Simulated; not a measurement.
Step 1 of the relaxation of Rh on the Ru site in hcp Ru, charge 0: positions (Å) and forces (eV/Å). These are PBE, PAW (plane waves to 420 eV) values and carry that method's errors. 4×4×4 shifted k-points, no spin polarisation. The relaxation began from host sites. No random moves were made, so the supercell's symmetry (Pmm2) is held, which is lower than that of a lone Rh atom on an hcp site. The six in-plane neighbours of Rh would feel equally large forces around a lone atom. Here they don't, an artefact of the small oblong cell and its k-mesh.

```
48
Lattice="8.1642 0.0000 0.0000 0.0000 9.4272 0.0000 0.0000 0.0000 8.5861" Properties=species:S:1:pos:R:3:forces:R:3 pbc="T T T"
Rh     0.0000     1.5707     1.0733    0.0000    0.0053    0.0000
Ru     0.0000     3.1429     3.2198    0.0000    0.0361    0.1861
Ru     1.3607     0.7861     3.2198    0.0504   -0.0354    0.1928
Ru     1.3607     3.9275     1.0733    0.0354    0.1384    0.0000
Ru     0.0000     1.5707     5.3663    0.0000    0.0106    0.0000
Ru     0.0000     3.1429     7.5128    0.0000    0.0361   -0.1861
Ru     1.3607     0.7861     7.5128    0.0504   -0.0354   -0.1928
Ru     1.3607     3.9275     5.3663   -0.0616    0.0102    0.0000
Ru     0.0000     6.2843     1.0733    0.0000    0.0006    0.0000
Ru     0.0000     7.8565     3.2198    0.0000   -0.0005    0.0130
Ru     1.3607     5.4997     3.2198    0.0122   -0.0002    0.0039
Ru     1.3607     8.6411     1.0733    0.1024   -0.0992    0.0000
Ru     0.0000     6.2843     5.3663    0.0000    0.0149    0.0000
Ru     0.0000     7.8565     7.5128    0.0000   -0.0005   -0.0130
Ru     1.3607     5.4997     7.5128    0.0122   -0.0002   -0.0039
Ru     1.3607     8.6411     5.3663    0.0359    0.0534    0.0000
Ru     2.7214     1.5707     1.0733    0.2509   -0.0169    0.0000
Ru     2.7214     3.1429     3.2198    0.0065    0.0042    0.0193
Ru     4.0821     0.7861     3.2198    0.0000   -0.0030   -0.0049
Ru     4.0821     3.9275     1.0733    0.0000   -0.0306    0.0000
Ru     2.7214     1.5707     5.3663   -0.0099   -0.0407    0.0000
Ru     2.7214     3.1429     7.5128    0.0065    0.0042   -0.0193
Ru     4.0821     0.7861     7.5128    0.0000   -0.0030    0.0049
Ru     4.0821     3.9275     5.3663    0.0000   -0.0414    0.0000
Ru     2.7214     6.2843     1.0733   -0.0783    0.0073    0.0000
Ru     2.7214     7.8565     3.2198   -0.0133   -0.0235   -0.0085
Ru     4.0821     5.4997     3.2198    0.0000    0.0067    0.0099
Ru     4.0821     8.6411     1.0733    0.0000    0.0380    0.0000
Ru     2.7214     6.2843     5.3663   -0.0229    0.0055    0.0000
Ru     2.7214     7.8565     7.5128   -0.0133   -0.0235    0.0085
Ru     4.0821     5.4997     7.5128    0.0000    0.0067   -0.0099
Ru     4.0821     8.6411     5.3663    0.0000    0.0280    0.0000
Ru     5.4428     1.5707     1.0733   -0.2509   -0.0169    0.0000
Ru     5.4428     3.1429     3.2198   -0.0065    0.0042    0.0193
Ru     6.8035     0.7861     3.2198   -0.0504   -0.0354    0.1928
Ru     6.8035     3.9275     1.0733   -0.0354    0.1384    0.0000
Ru     5.4428     1.5707     5.3663    0.0099   -0.0407    0.0000
Ru     5.4428     3.1429     7.5128   -0.0065    0.0042   -0.0193
Ru     6.8035     0.7861     7.5128   -0.0504   -0.0354   -0.1928
Ru     6.8035     3.9275     5.3663    0.0616    0.0102    0.0000
Ru     5.4428     6.2843     1.0733    0.0783    0.0073    0.0000
Ru     5.4428     7.8565     3.2198    0.0133   -0.0235   -0.0085
Ru     6.8035     5.4997     3.2198   -0.0122   -0.0002    0.0039
Ru     6.8035     8.6411     1.0733   -0.1024   -0.0992    0.0000
Ru     5.4428     6.2843     5.3663    0.0229    0.0055    0.0000
Ru     5.4428     7.8565     7.5128    0.0133   -0.0235    0.0085
Ru     6.8035     5.4997     7.5128   -0.0122   -0.0002   -0.0039
Ru     6.8035     8.6411     5.3663   -0.0359    0.0534    0.0000
```

The cell's energy here lies 0.013 eV above the relaxed end, reached after 4 steps.
